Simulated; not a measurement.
InAs: response to strain

Start from InAs in the zinc blende structure (space group F-43m, No. 216).

```xyz
2
Lattice="0.0000 3.0548 3.0548 3.0548 0.0000 3.0548 3.0548 3.0548 0.0000" Properties=species:S:1:pos:R:3 pbc="T T T"
In     0.0000     0.0000     0.0000
As     1.5274     1.5274     1.5274
```

Cartesian axes are those of the cell as printed.

Strains are applied to the cell and any free atomic positions relax; under biaxial strain the out-of-plane vector relaxes too.

Method: r2SCAN, PAW, cutoff 500 eV, no SOC.

| case | out-of-plane strain | band gap |
|---|---|---|
| base | – | 0.08 eV |
| biaxial strain −2.50 %, plane normal [111], relaxed out of plane | +1.51 % | 0.14 eV |
| biaxial strain −2.08 %, plane normal [111], relaxed out of plane | +1.25 % | 0.14 eV |
| biaxial strain −1.67 %, plane normal [111], relaxed out of plane | +1.00 % | 0.14 eV |
| biaxial strain −1.25 %, plane normal [111], relaxed out of plane | [?] | [?] |
| biaxial strain −0.83 %, plane normal [111], relaxed out of plane | +0.49 % | 0.11 eV |
| biaxial strain −0.42 %, plane normal [111], relaxed out of plane | +0.24 % | 0.10 eV |

### Question
What belongs in the blanks?

### Answer

- biaxial strain −1.25 %, plane normal [111], relaxed out of plane, out-of-plane strain: +0.74 %
- biaxial strain −1.25 %, plane normal [111], relaxed out of plane, band gap: 0.13 eV

Whether these cells are dynamically stable was not tested. A zero or small gap of InAs can be the functional's error rather than a property of the material.
